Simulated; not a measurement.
A structure of (Li,Mg)(Nb,Ti)O3 alloy cell LiMgNbTiO6 (LiNbO3 type start) off equilibrium:

```
CELL_PARAMETERS angstrom
      0.00657    -5.98255    -4.66552
     -5.17970     2.99265    -4.65999
      5.17754     2.98383    -4.66326
ATOMIC_POSITIONS crystal
  Li 0.76762 0.76188 0.28542
  Mg 0.77834 0.29806 0.78181
  Mg 0.29869 0.77911 0.78720
  Li 0.28705 0.30275 0.29106
  Li 0.28803 0.29457 0.77483
  Mg 0.29971 0.77196 0.28354
  Li 0.77114 0.30356 0.29237
  Mg 0.77817 0.77715 0.78663
  Ti 0.49619 0.49269 0.00929
  Nb 0.50484 0.00457 0.48755
  Ti 0.99930 0.50505 0.49958
  Nb 0.99854 0.99654 0.00435
  Nb 0.99819 0.00437 0.49444
  Nb 0.00301 0.49300 0.00363
  Ti 0.50352 0.00408 0.99770
  Ti 0.50043 0.49690 0.50427
  O  0.74147 0.04123 0.40318
  O  0.73142 0.53655 0.91218
  O  0.23277 0.03087 0.90775
  O  0.22650 0.54455 0.41630
  O  0.90723 0.73458 0.54475
  O  0.90936 0.23478 0.03668
  O  0.40725 0.72916 0.03429
  O  0.41524 0.23411 0.53441
  O  0.05325 0.90438 0.23578
  O  0.02718 0.41154 0.73292
  O  0.53911 0.90791 0.73230
  O  0.53325 0.42141 0.23446
  O  0.04299 0.23495 0.41401
  O  0.03809 0.73646 0.90089
  O  0.54549 0.22949 0.91628
  O  0.53094 0.73269 0.41371
  O  0.23422 0.90623 0.54363
  O  0.23718 0.41098 0.03735
  O  0.73575 0.90782 0.03004
  O  0.73055 0.41303 0.53980
  O  0.90078 0.04379 0.73395
  O  0.91576 0.53861 0.23507
  O  0.41393 0.02685 0.23189
  O  0.41433 0.53859 0.73150
```

Method: PBE (plane waves to 420 eV, PAW). Scalar-relativistic, without spin–orbit coupling; the runs are not spin-polarised. Its k-point mesh 3×3×3, Fermi–Dirac width 0.01 eV.

Task: What forces act on the atoms (eV/Å, in the order given), and what is the pressure?

Result: 
| atom | Fx | Fy | Fz |
|---|---|---|---|
| Li1 | 0.034 | 0.014 | 0.052 |
| Mg2 | -0.064 | -0.001 | 0.147 |
| Mg3 | 0.075 | -0.016 | 0.193 |
| Li4 | -0.001 | -0.016 | -0.010 |
| Li5 | -0.028 | 0.014 | -0.016 |
| Mg6 | -0.038 | -0.027 | 0.165 |
| Li7 | -0.009 | 0.054 | -0.013 |
| Mg8 | 0.006 | -0.003 | 0.214 |
| Ti9 | 0.070 | -0.098 | -0.203 |
| Nb10 | -0.165 | 0.011 | -0.100 |
| Ti11 | -0.033 | -0.027 | -0.211 |
| Nb12 | -0.104 | -0.009 | -0.215 |
| Nb13 | -0.084 | 0.033 | -0.348 |
| Nb14 | 0.090 | -0.066 | -0.125 |
| Ti15 | -0.091 | 0.063 | -0.166 |
| Ti16 | 0.046 | -0.016 | -0.179 |
| O17 | 0.248 | 0.363 | 0.051 |
| O18 | 0.134 | -0.073 | -0.182 |
| O19 | 0.265 | 0.624 | 0.239 |
| O20 | 0.091 | 0.147 | 0.068 |
| O21 | -0.178 | -0.069 | -0.187 |
| O22 | 0.295 | -0.431 | 0.062 |
| O23 | 0.035 | -0.072 | -0.026 |
| O24 | 0.434 | -0.434 | 0.256 |
| O25 | -0.445 | 0.091 | 0.072 |
| O26 | 0.031 | 0.050 | -0.259 |
| O27 | -0.536 | -0.096 | 0.130 |
| O28 | -0.143 | -0.034 | 0.069 |
| O29 | 0.768 | -0.110 | 0.394 |
| O30 | 0.381 | 0.038 | -0.077 |
| O31 | 0.168 | -0.020 | 0.096 |
| O32 | -0.008 | 0.050 | -0.283 |
| O33 | -0.346 | 0.420 | 0.071 |
| O34 | -0.188 | 0.660 | 0.320 |
| O35 | -0.098 | -0.110 | -0.261 |
| O36 | -0.086 | 0.105 | 0.088 |
| O37 | -0.243 | -0.489 | 0.072 |
| O38 | -0.387 | -0.427 | 0.266 |
| O39 | 0.134 | 0.009 | -0.269 |
| O40 | -0.030 | -0.103 | 0.103 |

Pressure: -2.55 GPa.
